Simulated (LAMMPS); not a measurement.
Cu (fcc) with 25 % of Cu sites Ni at 1380 K and zero pressure, started from the melt, with several potentials, in cells of their own sizes.

Models:
- EAM-type CuNi.eam.alloy: classical MD, pair style eam/alloy, file CuNi.eam.alloy (LAMMPS); Onat and Durukanoglu, J Phys Cond Matt, 26, 035404 (2014)
- EAM-type smf7: classical MD, pair style eam, the elements' _smf7.eam files (smf7) (LAMMPS); Foiles, Phys Rev B 32, 7685 (1985)
- EAM-type universal-3 set of Foiles, Baskes and Daw: classical MD, pair style eam, the elements' _u3.eam files (universal-3 set of Foiles, Baskes and Daw) (LAMMPS); Foiles et al, Phys Rev B, 33, 7983 (1986)

| potential | state | volume | first peak of g(r), Cu-Ni | coordination number of Cu by Ni | self-diffusion coefficient of Cu (not corrected for cell size) | mean vibrational frequency | rough cost (ms per atom and simulated ps) |
|---|---|---|---|---|---|---|---|
| EAM-type CuNi.eam.alloy | liquid | 13.207 ± 0.001 Å³/atom | 2.50 Å, height 2.8 | 3.31 (counted to 3.50 Å) | (2.94 ± 0.03) × 10^-5 cm²/s | 4.5 THz | 1 to 3 |
| EAM-type smf7 | liquid | 13.538 ± 0.003 Å³/atom | 2.50 Å, height 2.8 | 3.07 (counted to 3.46 Å) | (3.15 ± 0.05) × 10^-5 cm²/s | 4.5 THz | 0.3 to 1 |
| EAM-type universal-3 set of Foiles, Baskes and Daw | liquid | 13.203 ± 0.002 Å³/atom | 2.47 Å, height 2.9 | 3.27 (counted to 3.50 Å) | (3.12 ± 0.06) × 10^-5 cm²/s | 4.5 THz | 1 to 3 |

Costs are rough: whole-run CPU time with set-up and analysis, from shared machines, in bands a factor of about three wide.

Caution: a run this short can hold a crystal over, or a liquid under, the potential's own melting point, which these runs don't give.

States go by the mean squared displacement: a species diffuses where it passes 1.5 Å², still rises and gives D over 1e-6 cm²/s; a crystal has left its structure where atoms lie 0.35 Å off their sites on average or a cubic box changes its shape by 3 %, or the axial ratios of another lie 8 % off the starting cell's, which the potential's own relaxation can also do.

Errors of D are the spread over four groups of atoms in one short run; a floor of about 5 %, a picked value, is safer.

The ± values are statistical; the model's systematic error is not in them.
